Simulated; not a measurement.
Eu, response to strain

Take Eu in the bcc (W type) structure (space group Im-3m, No. 229; ferromagnetic; relaxed with 0.1 eV smearing) as the base.

```xyz
1
Lattice="-2.1942 2.1942 2.1942 2.1942 -2.1942 2.1942 2.1942 2.1942 -2.1942" Properties=species:S:1:pos:R:3 pbc="T T T"
Eu     0.0000     0.0000     0.0000
```

Cartesian axes are those of the cell as printed.

Strains are applied to the cell and any free atomic positions relax; under biaxial strain the out-of-plane vector relaxes too; under stress the whole cell relaxes.

The values are results of an electronic-structure code, PBE, PAW, cutoff 420 eV, no spin-orbit coupling, not measurements.

Candidates:
(a) isotropic strain −3.65 %
(b) uniaxial stress, 3 GPa compression along x
(c) biaxial strain +0.37 %, plane normal [110], relaxed out of plane
(d) isotropic strain +2.62 %
(e) biaxial strain −3.91 %, plane normal [110], relaxed out of plane

Notes on the quantities. energy relative to the base: free energy F.

Question: Order them by energy relative to the base, lowest first.

Answer: (c) biaxial strain +0.37 %, plane normal [110], relaxed out of plane (+0.1 meV/atom), (d) isotropic strain +2.62 % (+10 meV/atom), (e) biaxial strain −3.91 %, plane normal [110], relaxed out of plane (+15 meV/atom), (a) isotropic strain −3.65 % (+24 meV/atom), (b) uniaxial stress, 3 GPa compression along x (+44 meV/atom)

Other magnetic orders, which the real material may have, were not ruled out. The state of the 4f shell was not checked for lower solutions. Beyond what the load breaks, stability against distortions was not tested.
